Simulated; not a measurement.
## Mg2Si: response to strain

Take Mg2Si (space group Fm-3m, No. 225) as the base.

```
CELL_PARAMETERS angstrom
      0.00000     3.18221     3.18221
      3.18221     0.00000     3.18221
      3.18221     3.18221     0.00000
ATOMIC_POSITIONS crystal
  Si 0.00000 0.00000 0.00000
  Mg 0.25000 0.25000 0.25000
  Mg 0.75000 0.75000 0.75000
```

Cartesian axes are those of the cell as printed.

Strains are applied to the cell and any free atomic positions relax; under biaxial strain the out-of-plane vector relaxes too.

The values are results of PBE, scalar-relativistic without spin-orbit coupling, earlier PAW set, not measurements.

Candidates:
(a) biaxial strain −2.74 %, plane normal [111], relaxed out of plane
(b) biaxial strain +2.41 %, plane normal [001], relaxed out of plane
(c) biaxial strain −4.44 %, plane normal [110], relaxed out of plane
(d) isotropic strain +5.93 %
(e) uniaxial strain ε_zz = +1.50 %

Notes on the quantities. energy relative to the base: free energy F.

Question: Order them by energy relative to the base, lowest first.

Answer: (e) uniaxial strain ε_zz = +1.50 % (+1.7 meV/atom), (b) biaxial strain +2.41 %, plane normal [001], relaxed out of plane (+9.6 meV/atom), (a) biaxial strain −2.74 %, plane normal [111], relaxed out of plane (+14 meV/atom), (c) biaxial strain −4.44 %, plane normal [110], relaxed out of plane (+37 meV/atom), (d) isotropic strain +5.93 % (+96 meV/atom)

The mesh was chosen for an insulator and is coarse for the gapless case. Stability against distortions was not tested. All final runs are without spin polarisation.
